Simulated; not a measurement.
A computed series for PbI2: element substitutions

Consider PbI2 in the CdI2 type structure (space group P-3m1, No. 164; a = 4.559 Å, c = 6.973 Å).

Each row replaces one element on all its sites; cell and atoms are relaxed.

Method: PBE-D3(BJ), no spin-orbit coupling, earlier PAW set.

Problem. Only one of these keeps a band gap. Which?
(A) Pb → Cu
(B) Pb → Os
(C) I → Rh

Solution. B, Pb → Os. Computed: Pb → Cu: zero; I → Rh: zero; Pb → Os: 0.88 eV

With I, Os and Pb present, leaving out spin-orbit coupling can change the band edges. Stability against distortions was not tested. As relaxed here, CuI2, Rh2Pb and OsI2 are hypothetical phases, not in the database extracts checked. All final runs are without spin polarisation. An odd electron count without spin: CuI2. Rh2Pb changed shape or symmetry markedly on relaxing and may have left the parent's structure type. Rh2Pb has a high density of states at the Fermi level and may be magnetic at this level.
